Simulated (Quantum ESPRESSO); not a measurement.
A self-consistent single point of NiAgO2 (R-3m, 4 atoms in the cell) with Quantum ESPRESSO.

Method: LDA (PZ), GBRV 1.5 ultrasoft (LDA) pseudopotentials (plane waves; Quantum ESPRESSO).

The change in words: lattice scaled by 0.98. Reference geometry:
```
CELL_PARAMETERS angstrom
      1.50134     0.86680     6.15948
     -1.50134     0.86680     6.15948
      0.00000    -1.73359     6.15948
ATOMIC_POSITIONS crystal
  Ni 0.50000 0.50000 0.50000
  Ag 0.00000 0.00000 0.00000
  O  0.88809 0.88809 0.88809
  O  0.11191 0.11191 0.11191
```
Moments meant for the start (each program seeds them in its own way; μB, in the order of the atoms Ni Ag O O): 2.0 0.0 0.0 0.0.

Reference input (self-consistent single point, DFT, LDA (PZ), plane waves, GBRV 1.5 ultrasoft (LDA) pseudopotentials): ecutwfc = 50 Ry; ecutrho = 400 Ry; occupations = smearing; smearing = gauss; degauss = 0.0073499 Ry; nspin = 2; potentials = {Ni: ni_lda_v1.4.uspp.F.UPF, Ag: ag_lda_v1.4.uspp.F.UPF, O: o_lda_v1.2.uspp.F.UPF}; K_POINTS = automatic 8 8 8 0 0 0; conv_thr = 1e-09 Ry; mixing_beta = 0.2. This run's input differs from it in these lines:

```diff
@@ -36,5 +36,5 @@
 CELL_PARAMETERS angstrom
-   1.50133486     0.86679608     6.15948300
-  -1.50133486     0.86679608     6.15948300
-   0.00000000    -1.73359217     6.15948300
+   1.47130794     0.84946004     6.03629300
+  -1.47130794     0.84946004     6.03629300
+   0.00000000    -1.69892007     6.03629300
```

Output (repeated stretches shortened):

```
     Self-consistent Calculation

     iteration #  1     ecut=    50.00 Ry     beta= 0.20

     total energy              =    -692.68367149 Ry
     estimated scf accuracy    <      46.82319464 Ry

     total magnetization       =     0.26 Bohr mag/cell
     absolute magnetization    =     0.38 Bohr mag/cell

     iteration #  2     ecut=    50.00 Ry     beta= 0.20

     total energy              =    -697.59167977 Ry
     estimated scf accuracy    <      69.86458891 Ry

     total magnetization       =     0.24 Bohr mag/cell
     absolute magnetization    =     0.40 Bohr mag/cell

     iteration #  3     ecut=    50.00 Ry     beta= 0.20

   [... lines left out ...]

     iteration # 18     ecut=    50.00 Ry     beta= 0.20

     total energy              =    -703.36553629 Ry
     estimated scf accuracy    <          1.4E-09 Ry

     total magnetization       =     0.61 Bohr mag/cell
     absolute magnetization    =     0.62 Bohr mag/cell

     iteration # 19     ecut=    50.00 Ry     beta= 0.20

     Magnetic moment per site  (integrated on atomic sphere of radius R)
     atom   1 (R=0.129)  charge= 15.3567  magn=  0.4515
     atom   2 (R=0.133)  charge= 15.1379  magn=  0.0017
     atom   3 (R=0.129)  charge=  5.3250  magn=  0.0632
     atom   4 (R=0.129)  charge=  5.3250  magn=  0.0632
     End of self-consistent calculation

     Number of k-points >= 100: set verbosity='high' to print the bands.

     the Fermi energy is    12.7078 ev

!    total energy              =    -703.36553630 Ry
     estimated scf accuracy    <          5.4E-10 Ry
     smearing contrib. (-TS)   =      -0.00096320 Ry
     internal energy E=F+TS    =    -703.36457310 Ry

     total magnetization       =     0.61 Bohr mag/cell
     absolute magnetization    =     0.62 Bohr mag/cell

     convergence has been achieved in  19 iterations

     Forces acting on atoms (cartesian axes, Ry/au):

     atom    1 type  1   force =     0.00000000    0.00000000    0.00000000
     atom    2 type  2   force =    -0.00000000   -0.00000000    0.00000000
     atom    3 type  3   force =    -0.00000000   -0.00000000   -0.04354525
   [... lines left out ...]

     Total force =     0.061582     Total SCF correction =     0.000014

          total   stress  (Ry/bohr**3)                   (kbar)     P=      -93.77
  -0.00078484   0.00000000  -0.00000000         -115.45        0.00       -0.00
  -0.00000000  -0.00078484   0.00000000           -0.00     -115.45        0.00
   0.00000000   0.00000000  -0.00034258            0.00        0.00      -50.40

   JOB DONE.
```

The run converged in 19 iterations. Against the reference run the free energy falls by 59.7 meV/atom, the pressure goes from -17.73 to -9.38 GPa, the largest force goes from 1.172 to 1.120 eV/Å and the size of the net moment moves little (0.16 to 0.15 μB/atom).

The starting cell comes from a database of computed structures (which also holds hypothetical and non-ambient phases and stackings), without a prior relaxation at this level. For this run, on top of that: lattice scaled by 0.98. The moments shrank to a small part of their start, a low-spin state that need not be the lowest. With a pressure of about -9 GPa the cell is away from its equilibrium volume at this level. Forces in this geometry exceed 1 eV/Å.

Cost on one core of a shared machine: roughly 8 min.
